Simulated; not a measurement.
GaSe: response to strain

Consider GaSe in the beta-GaS type structure (space group P6_3/mmc, No. 194; a = 3.769 Å, c = 15.964 Å; layered, stacked along the Cartesian z axis). Axes: x lies along a and z along c of the hexagonal cell.

Strains are applied to the cell and any free atomic positions relax; under biaxial strain the out-of-plane vector relaxes too.

Level of theory: PBE-D3(BJ) (PAW; 420 eV plane waves; no SOC), earlier PAW set.

Candidates:
(a) isotropic strain +3.27 %
(b) biaxial strain −0.88 %, plane normal [001], relaxed out of plane
(c) uniaxial strain ε_yy = +3.09 %
(d) uniaxial strain ε_zz = −1.25 %
(e) uniaxial strain ε_yy = −0.83 %

Base values:

* **Band gap**: 0.87 eV

Q: Order them by band gap, lowest first.

A: (a) isotropic strain +3.27 % (0.49 eV), (c) uniaxial strain ε_yy = +3.09 % (0.57 eV), (d) uniaxial strain ε_zz = −1.25 % (0.79 eV), (e) uniaxial strain ε_yy = −0.83 % (0.95 eV), (b) biaxial strain −0.88 %, plane normal [001], relaxed out of plane (1.07 eV)

No phonon test of stability was made.
